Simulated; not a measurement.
```xyz
28
Lattice="4.1048 0.0000 0.0000 0.0000 5.7992 0.0000 0.0000 0.0000 28.3500" Properties=species:S:1:pos:R:3 pbc="T T T"
Ge     0.0000    -0.0116     0.0573
Ge     2.0524     1.4267    -0.0297
Ge     2.0524     2.8079     2.0430
Ge     0.0000     4.2521     2.0376
Ge     0.0000    -0.0734     4.0651
Ge     2.0524     1.3693     4.0772
Ge     2.0524     2.8253     6.1022
Ge     0.0000     4.2684     6.1022
Ge     0.0000    -0.0734     8.1392
Ge     2.0524     1.3693     8.1272
Ge     2.0524     2.8079    10.1613
Ge     0.0000     4.2521    10.1667
Ge     0.0000    -0.0116    12.1470
Ge     2.0524     1.4267    12.2340
Al     2.0524     2.9462    14.2269
As     0.0000     4.3924    14.2418
Al     0.0000     0.0879    16.2473
As     2.0524     1.5174    16.2650
Al     2.0524     2.9771    18.2707
As     0.0000     4.4123    18.2591
Al     0.0000     0.0769    20.2771
As     2.0524     1.5124    20.2771
Al     2.0524     2.9771    22.2836
As     0.0000     4.4123    22.2952
Al     0.0000     0.0879    24.3070
As     2.0524     1.5174    24.2893
Al     2.0524     2.9462    26.3274
As     0.0000     4.3924    26.3125
```

These are PBE (plane waves to 420 eV, PAW) values and carry that method's errors. Spin–orbit coupling is left out; PBE gaps are too small against experiment. Its k-point mesh 8×6×1, Fermi–Dirac width 0.01 eV.

Task: This cell holds two materials in layers. Name them, and give its gap.

Result: A (110) superlattice of 7 layers of Ge and 7 of AlAs (both in the zinc blende type), in-plane lattice that of GaAs strained by +1 %; the cell holds Ge14Al7As7; the substrate's cell, relaxed on its own mesh, departs from cubic by 0.1 %.
* **strain of bulk Ge held on this lattice, in plane and along the normal**: +0.76 and +0.66 %, then -0.31 %
* **strain of bulk AlAs held on this lattice, in plane and along the normal**: +1.34 and +1.23 %, then -0.67 %
* **PBE gap of the superlattice over the mesh and listed points off it**: 0.13 eV
